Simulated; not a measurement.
Data:

End structure of the (100) surface of silicon, 1 pair of surface atoms bonded, Ge on the surface atoms and those under them, no caps (bottom of the slab: built like the top, H on every dangling bond, free):

```
CELL_PARAMETERS angstrom
      7.73575     0.00000     0.00000
      0.00000     3.86787     0.00000
      0.00000     0.00000    30.50000
ATOMIC_POSITIONS crystal
  Si 0.34377 0.00000 0.32137
  Si 0.65609 0.00000 0.32141
  Si 0.26316 0.50000 0.36123
  Si 0.73656 0.50000 0.36129
  Si 0.49976 0.50000 0.40999
  Si 0.99994 0.50000 0.40266
  Si 0.50001 0.00000 0.45321
  Si 0.00005 0.00000 0.44903
  Si 0.75000 0.00000 0.49598
  Si 0.25000 0.00000 0.49598
  Si 0.75000 0.50000 0.54082
  Si 0.25000 0.50000 0.54082
  Si 0.99953 0.50000 0.58727
  Si 0.50030 0.50000 0.58430
  Si 0.00752 0.00000 0.63321
  Si 0.49513 0.00000 0.62801
  Ge 0.26060 0.00000 0.67980
  Ge 0.74682 0.00000 0.67721
  Ge 0.29458 0.50000 0.73593
  Ge 0.60356 0.50000 0.71009
  H  0.27540 0.00000 0.27524
  H  0.72467 0.00000 0.27529
```

Model: 22-atom slab, 14.0 Å thick at the start with caps and adatoms, 4x7x1 mesh, Fermi-Dirac 0.025 eV, dipole correction, 4 atoms held, the rest relaxed; symmetry of the start imposed; no spin (no spin-polarised run to compare, though such a face may carry moments), no spin-orbit, no U. The slab shows no gap on its mesh. It is one candidate, not shown to be the stable structure of the face.

### Question
Give the work function of the top face at the level the program with PBE.

### Answer
4.32 eV
